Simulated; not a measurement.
The reference is Ge in the diamond structure (space group Fd-3m, No. 227; a = 5.622 Å).

The values are results of an electronic-structure code, LDA, PAW, cutoff 420 eV, spin-orbit coupling left out, not measurements.

Base values:

| Property | Result |
|---|---|
| Density | 5.43 g/cm³ |

Now apply this change: cell and atoms relaxed at a pressure of 30 GPa.

Problem. What happens to the valley order and density?

Solution. The valley order (the lowest conduction-band minima on the path, energy above the VBM) becomes: a point along ⟨100⟩, 0.81 of the way from Γ to X, 0.04 eV; L along ⟨111⟩ 0.95 eV. Without load, LDA gives Ge no gap, with the band edges touching at Γ, whereas real Ge is a semiconductor with its lowest valley at L; the density goes up by 1.46 g/cm³ (5.43 g/cm³ → 6.89 g/cm³).

Load acts through the strain it causes; cell and atoms are relaxed under it. Whether these cells are dynamically stable was not tested. Measured, Ge leaves this structure (for the β-tin structure) near 10.6 GPa (room temperature; as listed in arXiv:1906.07825).
